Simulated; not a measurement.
Phonon-limited resistivity of Ta₂GaC (P6_3/mmc) against temperature in μΩ·cm, the program with PBEsol, DFPT electron-phonon coupling, linearised Boltzmann equation, harmonic crystal at a fixed cell. x, y and z are the axes of this cell:
```yaml
crystal:
  lattice:
    - [3.09322, 0.00000, 0.00000]
    - [-1.54661, 2.67881, 0.00000]
    - [0.00000, 0.00000, 13.49859]
  atoms:
    - { symbol: Ta, position: [0.33333, 0.66667, 0.59059] }
    - { symbol: Ta, position: [0.66667, 0.33333, 0.40941] }
    - { symbol: Ta, position: [0.66667, 0.33333, 0.09059] }
    - { symbol: Ta, position: [0.33333, 0.66667, 0.90941] }
    - { symbol: Ga, position: [0.33333, 0.66667, 0.25000] }
    - { symbol: Ga, position: [0.66667, 0.33333, 0.75000] }
    - { symbol: C, position: [0.00000, 0.00000, 0.00000] }
    - { symbol: C, position: [0.00000, 0.00000, 0.50000] }
```

```json
[
 {"T": "50 K", "ρ (x, y)": "0.60", "ρ (z)": "1.78"},
 {"T": "77 K", "ρ (x, y)": "1.86", "ρ (z)": "5.6"},
 {"T": "100 K", "ρ (x, y)": "3.1", "ρ (z)": "9.3"},
 {"T": "150 K", "ρ (x, y)": "___", "ρ (z)": "17.5"},
 {"T": "200 K", "ρ (x, y)": "8.4", "ρ (z)": "___"},
 {"T": "250 K", "ρ (x, y)": "11.1", "ρ (z)": "34"},
 {"T": "273 K", "ρ (x, y)": "12.3", "ρ (z)": "37"},
 {"T": "300 K", "ρ (x, y)": "13.8", "ρ (z)": "42"}
]
```

Task: Some entries are withheld; supply them.

Result: 
- 150 K, ρ (x, y): 5.8
- 200 K, ρ (z): 26

A metal at this level (no band gap). Only scattering by harmonic phonons is included (no impurities, grain boundaries, electron-electron scattering or thermal expansion). Spin-orbit coupling is left out, which matters with elements this heavy. Halving the electron mesh (32x32x8) moves the resistivity by up to 7 %. Smearing 0.20 eV; phonons on a 5x5x1 q mesh, which this run doesn't test and which matters most at low temperature.

Computed structure with no diffraction record at hand here (it may be known, metastable or hypothetical): Ta2GaC (P6_3/mmc).
